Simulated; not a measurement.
An input (PBE (PAW, no spin-orbit coupling), earlier PAW set):

Input:
```yaml
crystal:
  lattice:
    - [2.9409815766, -0.009644479, 0.0702877938]
    - [-1.4788431522, 2.5859557579, -0.0683002502]
    - [0.0684552815, -0.0372874922, 2.7766373007]
  atoms:
    - { symbol: W, position: [0, 0, 0] }
    - { symbol: C, position: [0.6666666667, 0.3333333333, 0.5] }
basis: { ecutwfc: 420, ecutrho_ratio: 4, xc_grid: 2, fft_grid_basis: typed }
kpoints: { mp_grid: { grid: [23, 23, 20] } }
hamiltonian:
  xc: pbe
  dispersion: none
  pseudopotentials: { paw: { folder: ./paw }, kind: paw }
scf: { occupations: { method: fermi_dirac, width: 0.1 }, convergence: { dr2_threshold: 0.0000000002 } }
relax: { f_tol: 0.005, max_steps: 50 }
output: { forces: true, stress: true }
checkpoint: { write: state.ck, write_every: 1000 }
```

Which symmetry and how many k-points will the program report, and about how many plane waves at Γ?

Space group P1 (ITA 1) with 1 operations, k-points 5291 of 10580, and 403 plane waves at Γ.

And the final pressure?

2.88 GPa (compression positive).

The cells carry an imposed strain or load. Stability against distortions was not tested. The final runs are not spin-polarised. The cell was made from WC (space group P-6m2, No. 187) by this change: strain tensor (xx, yy, zz, yz, xz, xy) = (+0.63, +1.98, −2.45, −1.31, +2.41, −0.33) %.
